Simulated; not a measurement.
Take SbSI (space group Pnma, No. 62) as the base.

```
SbSI
1.0
    8.46074     0.00000     0.00000
    0.00000     4.03592     0.00000
    0.00000     0.00000    10.18476
Sb S I
4 4 4
Direct
  0.12014   0.75000   0.87488
  0.87986   0.25000   0.12512
  0.37986   0.25000   0.37488
  0.62014   0.75000   0.62512
  0.34141   0.75000   0.54436
  0.65859   0.25000   0.45564
  0.15859   0.25000   0.04436
  0.84141   0.75000   0.95564
  0.51743   0.75000   0.17325
  0.48257   0.25000   0.82675
  0.98257   0.25000   0.67325
  0.01743   0.75000   0.32675
```

The values are results of PBEsol, PAW, 420 eV (no spin-orbit coupling), not measurements.

One change was made to it. Results:

```tsv
quantity	base	after
band gap (an upper bound: an edge found on the path is not a true extremum)	1.55 eV	1.46 eV
density	5.36 g/cm³	5.73 g/cm³
shortest interatomic distance	2.498 Å	2.502 Å
width of the top valence band	0.94 eV	0.99 eV
```

### Question
What was done to the base?
(A) P = 3 GPa
(B) P = 1.5 GPa
(C) P = 5 GPa

### Answer
B, P = 1.5 GPa. For comparison, the band gap in the other runs: P = 5 GPa gives 1.19 eV; P = 3 GPa gives 1.32 eV.

With I and Sb present, leaving out spin-orbit coupling can shift gaps and masses markedly. No symmetry-breaking start was tried, so stability is untested.
